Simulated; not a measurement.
Computed paths: Ti-vacancy pair in fcc Ag, neutral cell

Defect migration in fcc Ag: Ti-vacancy pair (Ti on one host Ag site, one Ag site vacant), neutral cell. These are PBE, PAW (plane waves to 420 eV) values and carry that method's errors.

32-site cell at the relaxed PBE lattice, a 2×2×2 k-point mesh shifted by half a step, smearing 0.10 eV, spin-restricted, no finite-size correction. No zero-point or tunnelling terms. Forms of the defect that were not tried may lie lower.

Barriers: single points on a 4×4×4 k-point mesh shifted by half a step at the bands' geometries (they differ from the bands' own by up to 0.32 eV, and are uncertain by about as much).

```tsv
Route	Start site over the lowest site run (eV)	Hop (Å)	Forward barrier (eV)	Backward barrier (eV)	Neighbours at the start	Neighbours at the saddle	Saddle order	Forward, on the band's own sampling (eV)
one Ag atom jumps into the vacancy from a nearby Ag site (Ti-vacancy distance between ideal sites 2.93 → 4.15 Å)	0.09	2.85	0.54	0.62	4 Ag at 2.89, 2 Ag at 2.93, 4 Ag at 2.95, Ag at 2.98 Å	2 Ag at 2.69, 2 Ag at 2.72, Ag at 3.09, Ag at 3.21, Ag at 3.27; Ti at 3.22 Å	not checked, on a symmetry element	0.42
the Ti atom itself jumps into the vacancy (Ti-vacancy distance between ideal sites 2.93 Å throughout)	0.09	2.96	0.71	0.71	5 Ag at 2.88, 6 Ag at 2.90 Å	4 Ag at 2.70, 4 Ag at 3.15 Å	not checked, on a symmetry element	1.03
```

Paths come from CI-NEB runs. Of the routes that converged and passed our checks, the lowest saddle point lies 0.62 eV above the lowest of the sites run (one Ag atom jumps into the vacancy from a nearby Ag site (Ti-vacancy distance between ideal sites 2.93 → 4.15 Å)); other sites, such as split forms, and other routes may lie lower. A band can be held on a symmetry element, so unchecked saddle points there may be too high.

The whole set of runs took roughly 2.2 core-hours.
